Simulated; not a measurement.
4H silicon carbide (0 0 1) on wurtzite AlN (0 0 1) (film strained to the substrate, faces as cut)

A periodic stack without vacuum, 4H silicon carbide (0 0 1) on wurtzite AlN (0 0 1) (film strained to the substrate, faces as cut): substrate slab Al6N6, film Si8C8, surface cells [[0, 1], [-1, 0]] and [[0, 1], [-1, 0]], film strained by +1.2 and +1.2 %, faces N/Al and C/Si as cut (like faces can put a slab off its formula).

The start was prepared with a machine-learned potential, and the result is one local minimum, with the in-plane cell held and forces under 0.04 eV/Å; the film can end far from its bulk form.

These are PBE (plane waves to 420 eV, PAW) values and carry that method's errors. No spin–orbit coupling; the runs are not spin-polarised; PBE gaps are too small against experiment. Its k-point mesh 8×8×1, Fermi–Dirac width 0.05 eV.

The interface area is 8.5 Å² and the period is 35.42 Å. The gaps between the outermost planes at the two interfaces is 2.01 and 1.82 Å. The N–Si contacts across the interfaces within 1.22 times the sum of covalent radii is 1, mean 1.82 Å, the Al–C contacts across the interfaces within 1.22 times the sum of covalent radii is 1, mean 2.01 Å and the two interfaces is unlike, so that offsets are their mean.

```xyz
28
Lattice="3.1301 0.0000 0.0638 1.5650 2.7109 0.0231 2.4045 0.1133 35.4737" Properties=species:S:1:pos:R:3 pbc="T T T"
Al     1.5803     0.4086     1.5369
Al     3.0936     1.3206     4.0989
N      1.5420     0.4149     3.4083
N      3.1589     1.3100     0.9060
Al     1.4767     0.4253     6.6019
Al     2.9896     1.3370     9.1627
N      1.4381     0.4313     8.4728
N      3.0552     1.3267     5.9701
Al     1.3723     0.4412    11.6655
Al     2.8852     1.3527    14.2324
N      1.3337     0.4470    13.5369
N      2.9509     1.3427    11.0335
Si     2.7799     1.3687    19.3606
Si     2.6765     1.3844    24.4100
Si     4.2933     2.2802    21.9180
Si     4.3967     0.4572    16.8701
C      2.7404     1.3747    21.2935
C      2.8438     1.3588    16.2459
C      4.2536     2.2861    23.8540
C      4.3570     0.4632    18.8088
Si     2.5732     1.4009    29.4587
Si     5.6004     1.4175    34.5607
Si     4.0867     2.3127    32.0160
Si     4.1899     0.4890    26.9729
C      5.6639     1.4072    31.4557
C      2.6370     1.3906    26.3430
C      4.0471     2.3191    33.9548
C      4.1502     0.4955    28.9089
```
